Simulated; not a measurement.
# A computed series for RuO2: point defects

The parent structure is a 12-atom supercell of RuO2 in the rutile structure (space group P4_2/mnm, No. 136; a = 4.5234 Å, c = 3.1190 Å) at its relaxed geometry.

One neutral defect a cell, atoms relaxed at fixed cell.

The values are results of DFT with PBE, PAW potentials and a 420 eV plane-wave cutoff, no spin-orbit coupling, not measurements.

| variant | largest displacement of a host atom from its site in the perfect cell | pressure |
|---|---|---|
| perfect supercell | – | 0.0 GPa |
| Fe on a Ru site, symmetric start | 0.02 Å | -5.0 GPa |
| Ru on a O site (antisite) | 0.39 Å | 21.0 GPa |
| Bi on a Ru site, symmetric start | 0.14 Å | 25.4 GPa |
| Ga on a Ru site | 0.04 Å | -0.9 GPa |
| Li interstitial (started 1.72 Å from the nearest host atom) | 0.08 Å | 10.3 GPa |

In so small a cell the defect repeats every few ångströms: this is an ordered compound, not a dilute defect. Defects with a symmetric start kept the site's symmetry and may sit on a saddle; the others started slightly shaken. No Hubbard U is applied and the magnetic state is the run's own (FeRu3O8 magnetic); other magnetic orders, which need larger cells, were not tried and can change the gap. Spin-polarised in the final run: Fe on a Ru site; the other runs are not.
